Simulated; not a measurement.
(Zn,Cd,Mg)Se: Cd$_{8}$Mg$_{7}$ZnSe$_{16}$

A 32-atom cell of (Zn,Cd,Mg)Se started in the zinc blende structure, site fractions Zn 0.062, Cd 0.500, Mg 0.438, short-range order -0.05 among the nearest mixed sites of the first mixed sublattice (0 is random, a negative value favours unlike neighbours), space group P1 at the end.

The mixing enthalpy is taken against the end members in the zinc blende type (which need not be the stable form of CdSe and MgSe), relaxed in the same cell and mesh.

Computed with PBE (plane waves to 420 eV, PAW). No spin–orbit coupling; PBE gaps are too small against experiment. Its k-point mesh 3×3×3, Fermi–Dirac width 0.01 eV.

- volume per atom: 28.06 Å³
- Cd–Se bonds (within 1.22 times the sum of covalent radii): 2.678 Å on average, from 2.668 to 2.688 (32)
- Mg–Se bonds (within 1.22 times the sum of covalent radii): 2.600 Å on average, from 2.589 to 2.613 (28)
- Se–Zn bonds (within 1.22 times the sum of covalent radii): 2.508 Å on average, from 2.506 to 2.510 (4)
- mixing enthalpy per site of the mixed sublattice: 9 meV
- departure of the mean lattice parameter from Vegard's line: under 0.15 %, inside the noise of the relaxations
- PBE gap over the mesh and listed points off it: 1.30 eV

```yaml
crystal:
  lattice:
    - [-6.07588, 6.07405, 6.06969]
    - [6.07831, -6.08058, 6.07866]
    - [6.07912, 6.08382, -6.07622]
  atoms:
    - { symbol: Cd, position: [0.00469, 0.25181, 0.75516] }
    - { symbol: Cd, position: [0.00234, 0.50225, 0.50021] }
    - { symbol: Cd, position: [0.00425, 0.75163, 0.25348] }
    - { symbol: Mg, position: [0.25142, 0.00188, 0.75025] }
    - { symbol: Cd, position: [0.00681, 0.00577, 0.00253] }
    - { symbol: Mg, position: [0.25208, 0.25141, 0.49824] }
    - { symbol: Zn, position: [0.25524, 0.50168, 0.25098] }
    - { symbol: Cd, position: [0.49466, 0.74538, 0.74315] }
    - { symbol: Mg, position: [0.25274, 0.74952, 0.00391] }
    - { symbol: Mg, position: [0.49436, 0.99447, 0.49464] }
    - { symbol: Mg, position: [0.49683, 0.25082, 0.24812] }
    - { symbol: Cd, position: [0.74695, 0.49842, 0.74721] }
    - { symbol: Mg, position: [0.49721, 0.49796, 0.00245] }
    - { symbol: Mg, position: [0.74527, 0.74715, 0.49712] }
    - { symbol: Cd, position: [0.74625, 0.99785, 0.25164] }
    - { symbol: Cd, position: [0.75046, 0.25245, 0.00086] }
    - { symbol: Se, position: [0.25627, 0.50621, 0.01449] }
    - { symbol: Se, position: [0.25015, 0.75760, 0.75879] }
    - { symbol: Se, position: [0.25709, 0.00871, 0.50731] }
    - { symbol: Se, position: [0.49394, 0.24991, 0.00052] }
    - { symbol: Se, position: [0.25743, 0.26617, 0.25707] }
    - { symbol: Se, position: [0.49253, 0.49403, 0.75248] }
    - { symbol: Se, position: [0.49227, 0.74318, 0.48654] }
    - { symbol: Se, position: [0.74928, 0.99779, 0.99871] }
    - { symbol: Se, position: [0.49208, 0.00265, 0.25036] }
    - { symbol: Se, position: [0.74264, 0.24067, 0.74084] }
    - { symbol: Se, position: [0.74367, 0.49880, 0.49182] }
    - { symbol: Se, position: [0.00533, 0.74991, 0.99964] }
    - { symbol: Se, position: [0.74509, 0.74221, 0.24942] }
    - { symbol: Se, position: [0.99823, 0.99125, 0.74113] }
    - { symbol: Se, position: [0.00634, 0.25019, 0.50093] }
    - { symbol: Se, position: [0.01613, 0.50028, 0.25000] }
```
